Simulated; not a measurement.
The parent structure is LiF in the rock salt structure (space group Fm-3m, No. 225; a = 4.068 Å). Axes: x, y, z lie along the cube axes.

(Cell as relaxed with PBE.)

Levels (PAW): PBE (420 eV, spin-orbit coupling left out); r2SCAN (500 eV, no spin-orbit coupling).

Each level relaxes its own structure.

```
base                     PBE    r2SCAN
-------------------  -------  --------
volume per atom      8.41 Å³   7.94 Å³
lattice parameter a  4.068 Å   3.990 Å
band gap             8.83 eV  10.33 eV
```

The change: the cell is stretched by 2.14 % along x with no lateral relaxation, atoms relaxed at fixed cell.

```json
[
 {"quantity": "shift of the gap caused by the change", "PBE": "-0.21 eV", "r2SCAN": "[?]"},
 {"quantity": "stress (xx, yy, zz, yz, xz, xy; compression positive)", "PBE": "(-2.03, -0.94, -0.94, 0.00, 0.00, 0.00) GPa", "r2SCAN": "[?]"},
 {"quantity": "electron mass", "PBE": "0.85 mₑ (at Γ)", "r2SCAN": "[?]"}
]
```

Problem. Predict the r2SCAN column.

Solution. 
- shift of the gap caused by the change, r2SCAN: -0.23 eV
- stress (xx, yy, zz, yz, xz, xy; compression positive), r2SCAN: (-2.60, -0.95, -0.95, 0.00, 0.00, 0.00) GPa
- electron mass, r2SCAN: 0.87 mₑ (at Γ)

PBE's shift of the gap caused by the change lies 0.02 eV above r2SCAN's. Neither level is exact; r2SCAN is the comparison here, not a measurement.

The cells carry an imposed strain or load. Masses are band curvatures over ±0.01 Å⁻¹ around the edge. No phonon test of stability was made.
